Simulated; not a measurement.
# A computed series for BAs: response to strain

Consider BAs in the zinc blende structure (space group F-43m, No. 216).

```
BAs
1.0
    0.00000     2.36609     2.36609
    2.36609     0.00000     2.36609
    2.36609     2.36609     0.00000
B As
1 1
Direct
  0.00000   0.00000   0.00000
  0.25000   0.25000   0.25000
```

Cartesian axes are those of the cell as printed.

Strains are applied to the cell and any free atomic positions relax; under biaxial strain the out-of-plane vector relaxes too.

Level of theory: LDA, no spin-orbit coupling.

Candidates:
(a) biaxial strain −0.50 %, plane normal [001], relaxed out of plane
(b) biaxial strain −2.50 %, plane normal [001], relaxed out of plane
(c) biaxial strain +1.00 %, plane normal [001], relaxed out of plane

Notes on the quantities. in-plane stress: mean in-plane stress (compression positive).

Question: Order them by in-plane stress, lowest first.

Answer: (c) biaxial strain +1.00 %, plane normal [001], relaxed out of plane (-3.1 GPa), (a) biaxial strain −0.50 %, plane normal [001], relaxed out of plane (+1.7 GPa), (b) biaxial strain −2.50 %, plane normal [001], relaxed out of plane (+9.0 GPa)

No phonon test of stability was made.
